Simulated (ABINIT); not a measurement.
Band structure of RuAl (P1, 2 atoms in the cell).

```yaml
crystal:
  lattice:
    - [2.99000, 0.00000, 0.00000]
    - [0.00000, 2.99000, 0.00000]
    - [0.00000, 0.00000, 2.99000]
  atoms:
    - { symbol: Al, position: [0.49754, 0.49206, 0.49458] }
    - { symbol: Ru, position: [0.00246, 0.00794, 0.00542] }
```

Computed with PBE, PAW (JTH v2.0 PBE PAW) (plane waves; ABINIT).

Settings: pseudos = [Al.GGA_PBE-JTH.xml, Ru.GGA_PBE-JTH.xml]; ecut = 21 Ha; pawecutdg = 42 Ha; pawxcdev = 0; occopt = 7; tsmear = 0.05 eV; ngkpt = 7 7 7; nshiftk = 1; shiftk = 0 0 0; potentials = JTH v2.0 PBE PAW; kptopt = 1; nstep = 60; tolvrs1 = 1e-10.

The starting cell has typed, rounded lattice constants, without a prior relaxation at this level. Its atoms were displaced at random from the sites of space group no. 221. Spin polarisation is off.

Levels in eV from the Fermi level, bands 6 to 13:
```tsv
point	6	7	8	9	10	11	12	13
Γ	-3.64	-3.64	0.13	0.14	0.14	6.05	6.05	6.06
X	-5.52	-2.83	-1.65	-1.65	0.39	2.25	7.39	11.01
M	-3.13	-1.42	-1.41	-1.20	-1.19	1.49	5.26	6.16
R	-4.70	-4.70	1.59	1.59	2.51	4.13	4.13	4.14
```

Bands cross the Fermi level along this path, so the cell is metallic at this level.
